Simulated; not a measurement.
Consider this model of amorphous In9Ga9Zn9O36H.

```
CELL_PARAMETERS angstrom
      9.28391     0.00000     0.00000
      0.00000     9.28391     0.00000
      0.00000     0.00000     9.28391
ATOMIC_POSITIONS crystal
  In 0.16500 0.40139 0.07240
  In 0.08022 0.89530 0.60979
  In 0.75882 0.47773 0.88788
  In 0.93777 0.18341 0.50917
  In 0.42887 0.53968 0.86449
  In 0.26244 0.73822 0.16052
  In 0.78087 0.17503 0.09344
  In 0.74959 0.78097 0.68467
  In 0.07109 0.59452 0.78490
  Ga 0.10214 0.06506 0.22352
  Ga 0.55408 0.75555 0.35417
  Ga 0.04425 0.51654 0.42666
  Ga 0.41609 0.16088 0.05795
  Ga 0.60330 0.81647 0.05140
  Ga 0.57880 0.20149 0.71298
  Ga 0.98693 0.20368 0.85590
  Ga 0.36329 0.97290 0.48226
  Ga 0.69143 0.46916 0.54058
  Zn 0.93645 0.82373 0.00363
  Zn 0.81932 0.91499 0.34002
  Zn 0.31319 0.30506 0.39757
  Zn 0.83669 0.56748 0.19658
  Zn 0.25414 0.27987 0.69564
  Zn 0.32091 0.65278 0.55122
  Zn 0.58235 0.18068 0.38949
  Zn 0.53090 0.45106 0.19025
  Zn 0.40405 0.94832 0.82354
  O  0.08710 0.88206 0.14247
  O  0.06827 0.12080 0.69530
  O  0.01756 0.18822 0.05516
  O  0.11679 0.33473 0.48469
  O  0.42403 0.93068 0.03330
  O  0.71944 0.24999 0.54685
  O  0.83858 0.55080 0.68711
  O  0.09494 0.66470 0.55200
  O  0.58261 0.40821 0.73723
  O  0.40521 0.16593 0.84837
  O  0.26177 0.19686 0.20119
  O  0.49020 0.67066 0.16368
  O  0.55501 0.95853 0.41001
  O  0.72102 0.41122 0.10299
  O  0.78938 0.23689 0.86110
  O  0.40944 0.16912 0.56122
  O  0.16854 0.01599 0.42108
  O  0.92608 0.60202 0.00498
  O  0.90285 0.10512 0.29458
  O  0.62491 0.99139 0.75255
  O  0.84932 0.48412 0.39084
  O  0.86403 0.93007 0.53974
  O  0.31159 0.86866 0.65758
  O  0.50679 0.39911 0.39028
  O  0.34667 0.77119 0.38323
  O  0.23673 0.63073 0.95640
  O  0.14490 0.54160 0.24975
  O  0.97084 0.80791 0.79269
  O  0.61040 0.66353 0.52942
  O  0.29580 0.50179 0.68582
  O  0.75744 0.94780 0.00595
  O  0.61415 0.69034 0.88086
  O  0.73262 0.76387 0.23702
  O  0.10127 0.37146 0.84904
  O  0.39601 0.38430 0.03724
  O  0.57567 0.16175 0.17873
  H  0.68044 0.99439 0.84675
```

Method: PBE, scalar-relativistic without spin-orbit coupling (plane waves to 420 eV, PAW). Neutral PBE cell, which sets geometry, pressure and energy: sampling: a 2×2×2 Γ-centred mesh; Fermi-Dirac width 0.02 eV; collinear spin, started from a total moment of 1 μB. The usual formal charges leave 1 electrons over, so the level spacing at the Fermi energy parts defect or band states and needn't be the band gap.

It comes from a melt-quench run on a machine-learned potential (CHGNet), relaxed afterwards by DFT. O atoms were pushed apart under 1.9 Å during the dynamics, to hinder bonds among them. The hot cell started wider than the set density and was brought back towards it in steps. It is the lowest in DFT energy of 4 quenches. It is a model cell: composition and starting density were chosen by hand, and all elements were melted together. No dispersion term was used. Its density started from a set value of 5.87 and ended at 5.87 g/cm³. The simulated quench (nominally 440 K/ps over its main leg) is rapid and tends to freeze in more defects than a deposited or slowly cooled glass has. Values belong to this one cell and scatter from quench to quench. The volume was held where the preparation left it.

Q: Give the pressure, the energy against reference phases and the spacing of the highest filled and lowest empty levels.

A: 
Pressure on a 2×2×2 Γ-centred mesh: -0.90 GPa
Largest force and stress component on that mesh (the relaxation ran on the zone centre alone): 0.08 eV/Å and 2.0 GPa
Energy relative to spinel ZnGa2O4 + bixbyite In2O3 + wurtzite ZnO + H2 gas (lowest mix at this level among the phases computed, not always the ambient ones): 0.156 eV/atom
Level spacing at the Fermi energy on a 2×2×2 Γ-centred mesh (PBE): within the smearing (under twice its width)
Net moment: 0.00 μB

The spare electrons fill defect levels or the bottom of the conduction band, and the levels at the Fermi energy are partly filled.

Cut-offs for bonds: In-In 3.12 Å, In-Ga 2.90 Å, In-Zn 2.90 Å, In-O 2.82 Å, In-H 2.08 Å, Ga-Ga 2.68 Å, Ga-Zn 2.68 Å, Ga-O 2.56 Å, Ga-H 1.84 Å, Zn-Zn 2.68 Å, Zn-O 2.46 Å, Zn-H 1.84 Å, O-O 1.58 Å, O-H 1.16 Å, H-H 0.90 Å. Two cations that share two anions don't count as bonded, nor two that share one unless they lie closer than In-In 3.04 Å, In-Ga 2.82 Å, In-Zn 2.82 Å, Ga-Ga 2.61 Å, Ga-Zn 2.61 Å, Zn-Zn 2.61 Å.
